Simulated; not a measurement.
Consider a (110) superlattice of 7 layers of InSb and 7 of CdSe (both in the zinc blende type), in-plane lattice that of InSb; the cell holds In7Sb7Cd7Se7 (CdSe held in this type, which need not be the stable form); the substrate's cell, relaxed on its own mesh, departs from cubic by 0.3 %.

Methods: PBE (plane waves to 420 eV, PAW); r2SCAN (plane waves to 500 eV, PAW); HSE06 (plane waves to 420 eV, PAW); HSE06 with spin-orbit coupling (plane waves to 420 eV, PAW). Geometries and values that name no level are of the first. Values not marked SOC have no spin–orbit coupling. Its k-point mesh 7×5×1, Fermi–Dirac width 0.01 eV. HSE06 ran on meshes of its own (4×3×1); its edges and gaps are taken over the mesh and over extra points off it, mostly where PBE has its edges.

### Question
Predict its period and gap.

### Answer
* **period**: 30.99 Å
* **in-plane lattice vector**: 4.696 Å
* **strain of bulk CdSe held on this lattice, in plane and along the normal**: +7.20 and +6.92 %, then -5.17 %
* **PBE gap of the superlattice over the mesh and listed points off it**: under 0.05 eV
* **HSE06 gap of the superlattice over the mesh and listed points off it**: under 0.05 eV
* **r2SCAN gap of the superlattice over the mesh and listed points off it**: under 0.05 eV
* **HSE06+SOC gap of the superlattice over the mesh and listed points off it**: under 0.05 eV
